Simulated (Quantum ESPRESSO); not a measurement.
# A short convergence ladder for graphite (C, P3m1 with one atom displaced, 4 atoms in the cell)

```xyz
4
Lattice="1.2337 -2.1368 0.0000 1.2337 2.1368 0.0000 0.0000 0.0000 6.7301" Properties=species:S:1:pos:R:3 pbc="T T T"
C      0.0000     0.0000     1.7325
C      0.0000     0.0000     5.0476
C      1.2337     0.7123     1.6825
C      1.2337    -0.7123     5.0476
```

Base method: PBEsol, GBRV 1.5 ultrasoft (PBESOL) pseudopotentials (plane waves; Quantum ESPRESSO).

Base settings: ecutwfc = 40 Ry; ecutrho = 200 Ry; occupations = smearing; smearing = gaussian; degauss = 0.0073499 Ry; potentials = {C: c_pbesol_v1.2.uspp.F.UPF}; K_POINTS = automatic 13 13 4 0 0 0; conv_thr = 1e-10 Ry; mixing_beta = 0.5.

**The width of Gaussian smearing**

The mesh stays at the base's, so the ladder's end is converged at best in this setting alone.

Graphite is a semimetal whose bands meet near the K point, which a 13 × 13 mesh misses. The sampled levels therefore show a false gap of 0.79 eV, and narrow widths change nothing. The flat end of the ladder doesn't show that the mesh is fine enough.

Only energies are tabulated.

| degauss | free energy less the last step's (meV/atom) | energy extrapolated to zero width less the last step's (meV/atom) |
|---|---|---|
| 0.073499 Ry | -5.86 | 4.14 |
| 0.036749 Ry | -0.49 | 0.50 |
| 0.0147 Ry | 0.00 | 0.01 |
| 0.00147 Ry | 0.00 | 0.00 |

Widest degauss that holds the energy extrapolated to zero width within 1 meV/atom of the last step, with all finer ones: 0.036749 Ry; the step before is off by 4.1 meV/atom.

Widest degauss that holds the free energy within 1 meV/atom of the last step, with all finer ones: 0.036749 Ry; the step before is off by 5.9 meV/atom.

On the base run: the starting cell has typed, rounded lattice constants, without a prior relaxation at this level. Its lattice was rescaled by up to half a per cent. One atom was moved a little off its site on purpose.
